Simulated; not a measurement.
Unnamed-code run on Cu2WSe4 (Cm, 7 atoms in the cell): self-consistent single point.

Method: LDA (PW92), default PAW files made with PBE (plane waves; the unnamed code).

The change in words: 1 x 1 x 1 supercell, one Se atom moved by 0.02 angstrom along z. Reference geometry:
```
Cu2WSe4
1.0
   -2.76615     2.76615     5.57873
    2.76615    -2.76615     5.57873
    2.76615     2.76615    -5.57873
Cu W Se
2 1 4
Direct
  0.00000   0.50000   0.50000
  0.50000   0.00000   0.50000
  0.00000   0.00000   0.00000
  0.88287   0.36733   0.00000
  0.63267   0.63267   0.51554
  0.36733   0.88287   0.00000
  0.11713   0.11713   0.48446
```

Reference input (self-consistent single point, DFT, LDA (PW92), plane waves, default PAW files made with PBE): basis.ecutwfc = 420 eV; kpoints.mp_grid.grid = 5 5 5; hamiltonian.xc = lda; hamiltonian.pseudopotentials = {kind: paw} (the program's default PAW files); scf.occupations.method = fermi_dirac; scf.occupations.width = 0.05 eV. This run's input differs from it in these lines:

Unnamed-code input:
```diff
@@ -13,3 +13,3 @@
     - { symbol: Se, position_ang: [1.426064, -1.426064, 6.974529] }
-    - { symbol: Se, position_ang: [1.340091, 1.340091, -1.395798] }
+    - { symbol: Se, position_ang: [1.340091, 1.340091, -1.375793] }
 basis:
```

Output, abridged:

```
SCF iter   1: F=—  HF=-44776.096273 eV  |F-HF|=—  |Δ(HF+E_count)|=         —  Δρ=1.01e-2  dr2=1.18e-1  ethr=1.77e-3  ⟨swp⟩=6.0  Hψ=9911  notcnv=0  defer=4
all-band conjugate gradients solve this SCF's bands
preconditioner: auto → Resta (q_TF=auto, 2.558 Å⁻¹)
SCF iter   2: F=—  HF=-44776.108260 eV  |F-HF|=—  |Δ(HF+E_count)|=   1.20e-2  Δρ=1.10e-2  dr2=1.67e-1  ethr=1.02e-4  ⟨swp⟩=2.3  Hψ=5756  notcnv=0  defer=143
   [... lines left out ...]
SCF iter   5: F=—  HF=-44776.078744 eV  |F-HF|=—  |Δ(HF+E_count)|=   1.45e-4  Δρ=2.25e-4  dr2=1.20e-4  ethr=1.34e-6  ⟨swp⟩=2.0  Hψ=3220  notcnv=0  defer=143
SCF iter   6: F=—  HF=-44776.078743 eV  |F-HF|=—  |Δ(HF+E_count)|=   7.66e-7  Δρ=6.53e-5  dr2=1.32e-5  ethr=1.04e-7  ⟨swp⟩=2.1  Hψ=3323  notcnv=0  defer=143
SCF iter   7: F=—  HF=-44776.078662 eV  |F-HF|=—  |Δ(HF+E_count)|=   8.09e-5  Δρ=5.23e-5  dr2=3.36e-6  ethr=1.14e-8  ⟨swp⟩=2.0  Hψ=3506  notcnv=0  defer=143
SCF iter   8: F=-44776.078662 eV  HF=-44776.078662 eV  |F-HF|=3.06e-8  |Δ(HF+E_count)|=   4.04e-9  Δρ=3.75e-6  dr2=3.88e-8  ethr=8.62e-11  ⟨swp⟩=9.2  Hψ=13901  notcnv=0
SCF 1 converged in 8 iterations: F = -44776.078662 eV  dr2 = 3.88e-8
Free energy (F): -44776.078662 eV
Internal energy: -44776.078662 eV  (E = F + TS)
E sigma→0 (E₀):  -44776.078662 eV
Entropy (-TS):   -0.000000 eV (-0.000 meV/atom)
Fermi energy:    8.167827 eV
--- Forces (eV/Å), atoms counted from 1 ---
  atom   1  Cu     0.02378937    -0.02392413     0.03608341
  atom   2  Cu    -0.02392413     0.02378937     0.03608341
  atom   3  W     -0.08777824    -0.08777824     0.13228505
  atom   4  Se     0.02849625    -0.03808474    -0.05815419
  atom   5  Se    -0.03309125    -0.03309125     0.04838486
  atom   6  Se    -0.03808474     0.02849625    -0.05815419
  atom   7  Se     0.13057143     0.13057143    -0.13646729
--- Stress (GPa, compression-positive) ---
       -2.462787       0.063836      -0.137574
        0.063836      -2.462787      -0.137574
       -0.137575      -0.137575      -1.496492
  P = ⅓ Tr σ = -2.1407 GPa (-21.407 kbar)
  The stress holds the Pulay correction. Without it, at fixed plane waves, as pw.x and ABINIT print it: P = -2.1786 GPa
```

The run converged in 8 iterations. Against the reference run the free energy is nearly the same (within 1 meV/atom), the pressure goes from -2.40 to -2.14 GPa, the largest force goes from 0.081 to 0.230 eV/Å and the gap on the mesh moves little (1.383 to 1.377 eV).

The starting cell comes from a database of computed structures (which also holds hypothetical and non-ambient phases and stackings), without a prior relaxation at this level. Its lattice was rescaled by up to half a per cent. For this run, on top of that: 1 x 1 x 1 supercell, one Se atom moved by 0.02 angstrom along z. Spin-orbit coupling is off. The unnamed code's pressure includes its estimate of the finite-basis (Pulay) stress.

Cost on one core of a shared machine: roughly 60 s.
